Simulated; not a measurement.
The reference is PbGeO3 in the cubic perovskite structure (space group Pm-3m, No. 221; a cell from a computed database, its experimental status unchecked).

```
CELL_PARAMETERS angstrom
      3.84097     0.00000     0.00000
      0.00000     3.84097     0.00000
      0.00000     0.00000     3.84097
ATOMIC_POSITIONS crystal
  Ge 0.50000 0.50000 0.50000
  Pb 0.00000 0.00000 0.00000
  O  0.00000 0.50000 0.50000
  O  0.50000 0.00000 0.50000
  O  0.50000 0.50000 0.00000
```

Level of theory: PBEsol (PAW, no spin-orbit coupling).

Base values:

Magnetic state: not spin-polarised
Shortest interatomic distance: 1.920 Å
Density: 9.61 g/cm³
Band gap: zero

The change: every Pb is replaced by Mo; the structure is relaxed again.

### Question
How does this affect the magnetic state, shortest interatomic distance, density and band gap?

### Answer
The magnetic state goes from not spin-polarised to ferromagnetic; the shortest interatomic distance shrinks by 0.0420 Å to 1.879 Å; the density decreases by 2.83 g/cm³ (9.61 g/cm³ → 6.78 g/cm³); the band gap is still zero.

The magnetic state is the one reached from the starting moments; the real material's order can differ, and small cells can't hold many antiferromagnetic ones. Spin-orbit coupling, missing from the scalar runs, can matter with Pb. Whether these cells are dynamically stable was not tested. As relaxed here, MoGeO3 is a hypothetical phase, not in the database extracts checked. No Hubbard U is applied, and correlation can decide whether such a compound is a metal. Spin-polarised in the final run: MoGeO3; the other runs are not. Many cubic perovskites are stable only at high temperature; tilts and polar distortions were not tested. The zero or small gap of PbGeO3 can change with the level of theory.
